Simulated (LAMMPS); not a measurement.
Molecular dynamics of a symmetric tilt boundary about [1-10] in Cu (fcc), boundary plane (332).

Method: classical MD, pair style eam/alloy, file Cu_mishin1.eam.alloy, run in LAMMPS.

Σ11, energy 0.70 J/m² at 0 K; heated in steps, 60 ps sampled at each, free outer surfaces; steps at which the grains lost their order are left out.

```
T (K)  disordered width (Å)  disordered share in the grains
-----  --------------------  ------------------------------
679                     0.2                            0.00
951                     0.7                            0.00
1086                    1.4                            0.00
1222                    ___                            0.00
1317                    ___                            0.01
```

Complete the blanks.


- 1317, disordered width (Å): 7.9
- 1222, disordered width (Å): 3.3
